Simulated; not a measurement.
V_O+V_O in alpha quartz (start: the O site; O 2.63 Å away; 243-site cell, Γ-point sampling). Calculation: PBE, PAW (plane waves to 420 eV). Total energies of the localised charge states, counted from that of charge +2, and their image corrections (point charge with alignment); the host's valence-band maximum lies at 1.990 eV on the cells' energy zero and its gap is 5.68 eV.

```
charge         moment (μB)  E − E(first) (eV)  correction (eV)
------  ------------------  -----------------  ---------------
+2      not spin-polarised              0.000            0.877
+1                     1.0              5.225            0.227
0       not spin-polarised              8.449            0.000
```

Task: Derive the transition levels above the valence-band maximum and say which of them are thermodynamic.

Result: A level is the Fermi energy at which two charges have equal formation energy: ε(q/q′) = [E(q′) + corr(q′) − E(q) − corr(q)] / (q − q′) − E_VBM.
ε(+2/+1) = [(5.225 + 0.227) − (0.000 + 0.877)] / 1 − 1.990 = 2.59 eV
ε(+1/0) = [(8.449 + 0.000) − (5.225 + 0.227)] / 1 − 1.990 = 1.01 eV
Charge +1 lies above the lower envelope where its neighbours cross, so the level that counts is ε(+2/0) = [(8.449 + 0.000) − (0.000 + 0.877)] / 2 − 1.990 = 1.80 eV.
Thermodynamic levels at least 0.1 eV inside the gap: (+2/0) at 1.80 eV. They hold to tenths of an eV in this cell. Charges with a result: +2, +1, 0. Others weren't obtained, and one of them could lie lower, also by skipping a charge. The geometries come from one start. Flagged in the runs: a doubtful potential alignment, a host whose relaxation on this sampling wasn't shown to rest, a strain field that reaches the edge of the cell, zone-centre sampling.
